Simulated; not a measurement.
Sr under a change: uniaxial strain ε_zz = −1.50 %

Consider Sr in the fcc (Cu type) structure (space group Fm-3m, No. 225; a = 6.029 Å). Axes: x, y, z lie along the cube axes.

One thing is altered: the cell is compressed by 1.50 % along z with no lateral relaxation, atoms relaxed at fixed cell.

Level of theory: PBE, PAW, cutoff 420 eV, scalar-relativistic without spin-orbit coupling. Γ-centred 13×13×13 mesh, Fermi–Dirac width 0.05 eV.

```json
[
 {"quantity": "space group", "base": "Fm-3m (No. 225)", "changed": "I4/mmm (No. 139)", "shift": "–"},
 {"quantity": "shortest interatomic distance", "base": "4.263 Å", "changed": "4.231 Å", "shift": "-0.032 Å"},
 {"quantity": "energy relative to the base (free energy F)", "base": "0 meV/atom", "changed": "+0.6 meV/atom", "shift": "+0.6 meV/atom"},
 {"quantity": "pressure (mean of the normal stresses, compression positive)", "base": "0.0 GPa", "changed": "0.2 GPa", "shift": "+0.2 GPa"},
 {"quantity": "band gap", "base": "zero", "changed": "zero", "shift": "–"},
 {"quantity": "stress (xx, yy, zz, yz, xz, xy; compression positive) (rough)", "base": "–", "changed": "(0.2, 0.2, 0.2, 0.0, 0.0, 0.0) GPa", "shift": "–"}
]
```

Final structure:

```
Sr
1.0
    0.00000     3.01446     2.96924
    3.01446     0.00000     2.96924
    3.01446     3.01446     0.00000
Sr
1
Direct
  0.00000   0.00000   0.00000
```

Cost of the whole job for the changed cell (relaxation, final SCF and bands): roughly 16 core-seconds.

Without a gap, meshes like the base's 13×13×13 leave anisotropic stresses uncertain by several tenths of a GPa, and small strain energies with them. Whether these cells are dynamically stable was not tested.
